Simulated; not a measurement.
# Li on the C site (diamond host)

The numbers are results of PBE, PAW (plane waves to 420 eV), not measurements. The supercell holds 64 host sites (2×2×2 repeats of the unit cell), with a 2×2×2 shifted k-point sampling for the final energies. Site at the start: the C site. Charged cells carry a point-charge image correction with potential alignment at far atoms. Dielectric constants: PBE linear response of the host. Host gap at this level: 4.13 eV. Finite-size and sampling errors can reach tenths of an eV here. Levels are measured in PBE's own, too narrow, gap. Spin–orbit coupling is left out. Each state is the lowest found from its start.

Formation energies E_f are given with the Fermi level at the valence-band maximum. Chemical conditions: impurity bounded by its compound with the host (Δμ(C) = 0.14 eV, Δμ(Li) = -1.72 eV, bounded by LiC12 (P6/mmm); only phases computed here count, gases as isolated molecules at 0 K). Reference phases: C: graphite, Li: bcc Li.

```
charge         moment (μB)  point group  largest move off a lattice site (Å)  image correction with alignment (eV)  E_f, impurity bounded by its compound with the host (eV)  above the lowest spin state (eV)
------  ------------------  -----------  -----------------------------------  ------------------------------------  --------------------------------------------------------  --------------------------------
+1†             fractional            –                                 0.56                                  0.14                                                         –                              0.00
+1      not spin-polarised     near C3v                                 0.56                                  0.14                                                      9.53                              0.04
0†              fractional            –                                 0.41                                  0.00                                                      9.91                              0.00
−1†                    2.0            –                                 0.20                                  0.57                                                         –                              0.00
−1      not spin-polarised     near C3v                                 0.33                                  0.58                                                     11.60                              0.18
−2                     1.0      near Td                                 0.19                                  1.91                                                     14.24                              0.00
−3      not spin-polarised           Td                                 0.17                                  4.02                                                     18.05                              0.00
```

† Not settled in this cell, so no level is given: charge +1: fractional moment; charge 0: fractional moment, a level filled in part; charge −1: a level filled in part.

Point groups are those of the whole cell at tolerances of 0.03 and 0.1 Å ("near" where only the looser one holds); none is given for unsettled states.

Starting moments that weren't kept: charge +1 began with 2 μB and ended with 0.5. Charge 0 was started with 1 μB only. The high-spin state with 3 μB (three parallel electrons in the t2 level) wasn't tried and may lie lower, so the formation energy of charge 0 may be too high.

Transition levels above the valence-band maximum: ε(−2/−3) = 3.81 eV. With a charge missing or unsettled, these needn't be thermodynamic levels.

All states together cost around 60 core-minutes (rough).
